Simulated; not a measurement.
LaAlO3 under load (the ideal perovskite cell without octahedral tilts, strained to space group P4/mmm; the real crystal is tilted and rhombohedral at room temperature), PBEsol with spin-orbit coupling, rigid bands. Condition of this run: biaxial stress xx = yy = 2 GPa (compression positive) (the target of the relaxation). Band gap 3.35 eV, N_c = 1.05e19 cm⁻³ and N_v = 2.06e20 cm⁻³ at 300 K, conductivity masses along x (a = (3.75, 0.00, 0.00) Å; b = (0.00, 3.75, 0.00) Å; c = (0.00, 0.00, 3.79) Å) of 0.603 mₑ (electrons) and 1.00 mₑ (holes). Take k_BT = 0.02585 eV.

A film of it is 5 nm thick, with its normal along the direction named. Estimate the confinement energies in an infinite well.

ħ²π²/(2m t²) = 0.376 eV·nm²/(m/mₑ × t²) gives 24.9 meV for electrons and 15.0 meV for holes, so the gap would widen to about 3.39 eV. Finite barriers and nonparabolic bands lower this, and with several valleys or bands the heaviest mass along the normal sets the lowest level, not this average.

Find the intrinsic carrier density and the intrinsic Fermi level.

n_i = √(N_c N_v) exp(−E_g/2k_BT) = 4.65e19 × exp(−64.79) = 3.4e-9 cm⁻³. The level lies (k_BT/2) ln(N_v/N_c) = 38 meV from mid-gap (positive towards the conduction band). Each 0.1 eV added to the gap lowers n_i by a factor of 6.9.

What thermal injection velocity √(2k_BT/πm) limits a ballistic channel along the direction named?

6.93e6 cm/s for electrons and 5.38e6 cm/s for holes, a ratio of √(m_h/m_e) = 1.29, for dilute carriers.

Rigid bands with the computed gap, which PBEsol makes too small, so the real intrinsic density is far lower; masses take one relaxation time for all states.
